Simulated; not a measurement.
Subject: the formation energy of CsPbH3 (Pm-3m) from the elements. Reaction: Cs (bcc) + Pb (fcc) + 3/2 H2 (gas) → CsPbH3 (Pm-3m). Negative: the products are lower in energy. The value is per atom of the solid.

CsPbH3 (Pm-3m), 5 atoms in the cell; this is a structure built by hand that this text hasn't matched to a measured one, k-point mesh 8×8×8 on the run's own vectors.
```
CsPbH3
1.0
    4.62707     0.00000     0.00000
    0.00000     4.62707     0.00000
    0.00000     0.00000     4.62707
Cs Pb H
1 1 3
Cartesian
  2.31354   2.31354   2.31354
  0.00000   0.00000   0.00000
  2.31354   0.00000   0.00000
  0.00000   2.31354   0.00000
  0.00000   0.00000   2.31354
```

Cs (bcc, Im-3m), 1 atom in the cell, k-point mesh 14×14×14 on the run's own vectors. Conventional cell: a = b = c = 6.040 Å, α = β = γ = 90.00°.

Pb (fcc, Fm-3m), 1 atom in the cell, k-point mesh 20×20×20 on the run's own vectors. Conventional cell: a = b = c = 4.9591 Å, α = β = γ = 90.00°.

An isolated H2 molecule (singlet) in a box of 11 × 11 × 13 Å.

Computed with an electronic-structure code (plane waves, PAW), the program's default PAW set, cutoff 420 eV, 500 eV for r2SCAN. The structures are at rest with PBE+D3(BJ); other levels are single points on them, but for the rows marked own geometry. Neutral cells; Fermi-Dirac smearing of at most 0.10 eV in the solids, energies taken to zero width. The lattices are those relaxed with PBE+D3(BJ), so at other levels the solids can be strained, which adds to the spread. A dispersion term (D3(BJ), or D4 for r2SCAN) was computed beside these levels and is taken off wherever the name lacks it. Nuclei at rest; no vibrational terms. Cells are local rest points, mostly with their start's symmetry. The runs are scalar-relativistic, without spin-orbit coupling.

Levels: PBE, PBE+D3(BJ), LDA, r2SCAN, r2SCAN+D4, r2SCAN+D4 (own geometry).

**Question.** Do the levels agree on the sign?

**Answer.** uphill: PBE (0.09), PBE+D3(BJ) (0.06), r2SCAN (0.03); downhill: LDA (-0.05); too close to call: r2SCAN+D4 (0.02), r2SCAN+D4 (own geometry) (0.02) (values in eV/atom; within 0.02 eV/atom of zero counts as too close to call). The levels span 0.14 eV/atom, from LDA (-0.05) to PBE (0.09). They disagree on the sign.

The program is an electronic-structure code.
